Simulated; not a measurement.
Effect of uniaxial stress, 8 GPa tension along x on ZnO

Start from ZnO in the wurtzite structure (space group P6_3mc, No. 186; a = 3.2796 Å, c = 5.2933 Å). Axes: x lies along a and z along c of the hexagonal cell.

One thing is altered: uniaxial stress, 8 GPa tension along x, with the cell and atoms free to relax against it.

All numbers come from an electronic-structure code, PBE, PAW, cutoff 420 eV, without spin-orbit coupling. k-mesh 12×12×6 (Γ-centred); smearing 0.05 eV (Fermi–Dirac).

```csv
quantity,base,changed,shift
space group,P6_3mc (No. 186),Cmc2_1 (No. 36),–
shortest interatomic distance,3.777 bohr,3.798 bohr,+0.021 bohr
energy relative to the base (free energy F),0 meV/atom,+22 meV/atom,+22 meV/atom
band gap,0.74 eV,0.65 eV,-0.098 eV
gap character,direct at Γ,direct at Γ,–
electron mass,0.14 mₑ (at Γ),"0.12 mₑ along y, 0.13 mₑ across (at Γ)",–
"valence-band top at Γ (three highest levels, from the VBM)","0.00, 0.00, -0.08 eV","0.00, -0.12, -0.22 eV",–
"strain response (xx, yy, zz)",–,"(+7.13, −3.31, −2.02) %",–
```

Final structure:

```yaml
crystal:
  lattice:
    - [3.51357, 0.00000, 0.00000]
    - [-1.75678, 2.74625, 0.00000]
    - [0.00000, 0.00000, 5.18630]
  atoms:
    - { symbol: Zn, position: [0.67137, 0.34274, 0.00683] }
    - { symbol: Zn, position: [0.32863, 0.65726, 0.50683] }
    - { symbol: O, position: [0.67907, 0.35815, 0.61837] }
    - { symbol: O, position: [0.32093, 0.64185, 0.11837] }
```

Effective masses come from finite differences of ±0.01 Å⁻¹. Stability under load was not tested beyond the relaxation. k-point labels follow each cell's own Brillouin zone.
